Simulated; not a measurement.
A structure of (CdS)6/(CdSe)6 wurtzite (0001) superlattice on CdS off equilibrium:

```
CELL_PARAMETERS angstrom
      4.19629     0.00000     0.00000
     -2.09815     3.63410     0.00000
      0.00000     0.00000    42.54689
ATOMIC_POSITIONS crystal
  Cd 0.33333 0.66667 0.00000
  S  0.33333 0.66667 0.06035
  Cd 0.66667 0.33333 0.08025
  S  0.66667 0.33333 0.14060
  Cd 0.33333 0.66667 0.16051
  S  0.33333 0.66667 0.22086
  Cd 0.66667 0.33333 0.24076
  S  0.66667 0.33333 0.30111
  Cd 0.33333 0.66667 0.32101
  S  0.33333 0.66667 0.38136
  Cd 0.66667 0.33333 0.40127
  S  0.66667 0.33333 0.46162
  Cd 0.33333 0.66667 0.48152
  Se 0.33333 0.66667 0.54650
  Cd 0.66667 0.33333 0.56793
  Se 0.66667 0.33333 0.63292
  Cd 0.33333 0.66667 0.65435
  Se 0.33333 0.66667 0.71933
  Cd 0.66667 0.33333 0.74076
  Se 0.66667 0.33333 0.80574
  Cd 0.33333 0.66667 0.82717
  Se 0.33333 0.66667 0.89216
  Cd 0.66667 0.33333 0.91359
  Se 0.66667 0.33333 0.97857
```

Level of theory: PBE (plane waves to 420 eV, PAW). No spin–orbit coupling. Its k-point mesh 9×9×1, Fermi–Dirac width 0.01 eV.

Problem. What forces act on the atoms (eV/Å, in the order given), and what is the pressure?

Solution. 
| atom | Fx | Fy | Fz |
|---|---|---|---|
| Cd1 | 0.000 | 0.000 | 0.278 |
| S2 | 0.000 | 0.000 | 0.151 |
| Cd3 | 0.000 | 0.000 | -0.114 |
| S4 | 0.000 | 0.000 | 0.126 |
| Cd5 | 0.000 | 0.000 | -0.126 |
| S6 | 0.000 | 0.000 | 0.126 |
| Cd7 | 0.000 | 0.000 | -0.126 |
| S8 | 0.000 | 0.000 | 0.126 |
| Cd9 | 0.000 | 0.000 | -0.126 |
| S10 | 0.000 | 0.000 | 0.126 |
| Cd11 | 0.000 | 0.000 | -0.128 |
| S12 | 0.000 | 0.000 | 0.163 |
| Cd13 | 0.000 | 0.000 | 0.170 |
| Se14 | 0.000 | 0.000 | -0.592 |
| Cd15 | 0.000 | 0.000 | 0.566 |
| Se16 | 0.000 | 0.000 | -0.574 |
| Cd17 | 0.000 | 0.000 | 0.573 |
| Se18 | 0.000 | 0.000 | -0.573 |
| Cd19 | 0.000 | 0.000 | 0.574 |
| Se20 | 0.000 | 0.000 | -0.574 |
| Cd21 | 0.000 | 0.000 | 0.575 |
| Se22 | 0.000 | 0.000 | -0.574 |
| Cd23 | 0.000 | 0.000 | 0.579 |
| Se24 | 0.000 | 0.000 | -0.625 |

Pressure: 1.81 GPa.
